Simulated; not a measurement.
How a calculation on HfCo (Pm-3m, 2 atoms in the cell) responds to its settings

```yaml
crystal:
  lattice:
    - [3.16400, 0.00000, 0.00000]
    - [0.00000, 3.16400, 0.00000]
    - [0.00000, 0.00000, 3.16400]
  atoms:
    - { symbol: Hf, position: [0.50000, 0.50000, 0.50000] }
    - { symbol: Co, position: [0.00000, 0.00000, 0.00000], spin: 3.0 }
```
(The spins are starting values, not results.)

Base run A: the program with PBEsol, default PAW files made with PBE, self-consistent single point.

Its settings: kpoints.mp_grid.grid = 7 7 7; hamiltonian.xc = pbesol; hamiltonian.pseudopotentials = {kind: paw} (the program's default PAW files); magnetization.spin_polarized = true; scf.occupations.method = fermi_dirac; scf.occupations.width = 0.1 eV.

The starting cell comes from a database of published, mostly measured structures (it also holds non-ambient and calculated ones), without a prior relaxation at this level. The moments shrank to a small part of their start, a low-spin state that need not be the lowest. In the base run, with a pressure of about -7 GPa the cell is away from its equilibrium volume at this level. The program's pressure includes its estimate of the finite-basis (Pulay) stress.

ΔF is the free energy per atom less that of run A. 

Run A gave: pressure (GPa) -7.17; size of the net moment (μB/atom) 0.31; TS (meV/atom) 31.3.

Runs:
- B: scf.occupations.width = 0.002 eV
- C: scf.occupations.width = 0.01 eV
- D: scf.occupations.width = 0.025 eV
- E: scf.occupations.width = 0.05 eV
- F: scf.occupations.width = 0.15 eV
- G: scf.occupations.width = 0.2 eV
- H: scf.occupations.width = 0.3 eV
- I: scf.occupations.width = 0.5 eV
- J: scf.occupations.width = 0.8 eV

What does run E change against A?

The free energy rises by 12.6 meV/atom, the pressure hardly changes (-7.17 to -7.21 GPa) and the size of the net moment goes from 0.31 to 0.36 μB/atom.

What does run G change against A?

The free energy falls by 45.1 meV/atom, the pressure goes from -7.17 to -7.27 GPa and the size of the net moment goes from 0.31 to 0.22 μB/atom.

What does run B change against A?

The free energy rises by 17.2 meV/atom, the pressure goes from -7.17 to -7.60 GPa and the size of the net moment goes from 0.31 to 0.37 μB/atom. For a metal, a 7 7 7 mesh is too coarse for widths as small as those of runs B and C, so their pressure shifts may come from the mesh and not from the smearing itself.

Runs H, I, J lost their moments and ended non-magnetic.

| run | ΔF (meV/atom) | pressure (GPa) | size of the net moment (μB/atom) | TS (meV/atom) |
|---|---|---|---|---|
| A | 0.00 | -7.17 | 0.31 | 31.3 |
| B | 17.2 | -7.60 | 0.37 | 0.0 |
| C | 17.1 | -7.54 | 0.37 | 0.3 |
| D | 16.2 | -7.31 | 0.38 | 2.4 |
| E | 12.6 | -7.21 | 0.36 | 9.2 |
| F | -18.7 | -7.18 | 0.28 | 66.5 |
| G | -45.1 | -7.27 | 0.22 | 123.9 |
| H | -127.5 | -6.95 | 0.00 | 303.8 |
| I | -408.8 | -3.45 | 0.00 | 905.6 |
| J | -1121.8 | 4.11 | 0.00 | 2319.8 |

Keys are those of the program.
